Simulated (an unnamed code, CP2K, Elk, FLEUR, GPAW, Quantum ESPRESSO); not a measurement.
## Code comparison for BaMg₂Sb₂ (P-3m1, 5 atoms in the cell)

Self-consistent single point.

```yaml
crystal:
  lattice:
    - [4.79854, 0.00000, 0.00000]
    - [-2.39927, 4.15566, 0.00000]
    - [0.00000, 0.00000, 8.20590]
  atoms:
    - { symbol: Ba, position: [0.00000, 0.00000, 0.00000] }
    - { symbol: Mg, position: [0.66667, 0.33333, 0.37666] }
    - { symbol: Mg, position: [0.33333, 0.66667, 0.62334] }
    - { symbol: Sb, position: [0.66667, 0.33333, 0.73051] }
    - { symbol: Sb, position: [0.33333, 0.66667, 0.26949] }
```

Shared settings, as the unnamed code writes them: kpoints.mp_grid.grid = 6 6 3; scf.occupations.method = fixed. Potentials and cutoffs stand in the table.

```tsv
code	model	pressure (GPa)	largest force (eV/Å)	gap on the mesh (eV)	cutoff
Elk	PBEsol, all-electron FP-LAPW, Elk's shipped species files, APW+lo basis with extra local orbitals	–	0.132	0.823	rgkmax 8
Quantum ESPRESSO	PBEsol, SSSP 1.1.2 efficiency (PBE) pseudopotentials	-1.25	0.109	0.799	45 Ry
CP2K	PBEsol, GPW, DZVP-MOLOPT-SR-GTH basis, GTH-PBE potentials (GTH_POTENTIALS)	0.42	0.702	0.920	grid 1000 Ry
unnamed code	PBEsol, PAW files made with PBE	-1.21	0.137	0.824	default
GPAW	PBEsol, GPAW PAW datasets PBEsol (made by gpaw-setup)	-1.14	0.102	0.797	850 eV
FLEUR	PBEsol, all-electron FLAPW (FLEUR), scalar-relativistic valence	–	0.135	0.824	Kmax 4 1/bohr
```

Size of the force on each atom (eV/Å): Sizes of forces hide their directions.

```tsv
code	Ba1	Mg2	Mg3	Sb4	Sb5
Elk	0.000	0.029	0.029	0.132	0.132
Quantum ESPRESSO	0.000	0.025	0.025	0.109	0.109
CP2K	0.000	0.702	0.702	0.229	0.229
unnamed code	0.000	0.027	0.027	0.137	0.137
GPAW	0.000	0.026	0.026	0.102	0.102
FLEUR	0.000	0.028	0.028	0.135	0.135
```

A dash marks a value that a program does not give, or that is left out as unsure.

Gaps are read on the mesh.

On the unnamed code's run: spin-orbit coupling is off.

The spread over the programs that give each value: pressure within 1.67 GPa; largest force within 0.600 eV/Å; gap on the mesh within 0.123 eV.

CP2K uses small atom-centred bases, whose incompleteness enters pressures, forces and empty levels differently from a plane-wave cutoff. Elk and FLEUR treat all electrons, but the usual bases taken here (sphere radii, linearisation, local orbitals, empty states) were not tested for convergence, so the values are no reference for the others. The unnamed code's pressure is given at a fixed set of plane waves, as the other plane-wave codes print theirs. In the pressure, CP2K (by 1.62) lies more than 1 GPa from the median of the plane-wave programs. In the gap, CP2K (by 0.121) lies more than 0.12 eV from the median of the plane-wave programs. In the force vectors, CP2K (by 0.676) lies more than 0.08 eV/Å from the median of the plane-wave programs.

The starting cell comes from a database of computed structures (which also holds hypothetical and non-ambient phases and stackings), without a prior relaxation at this level.

Left out of this page: ABINIT (with a known weakness of the program).

Keys are those of the unnamed code.
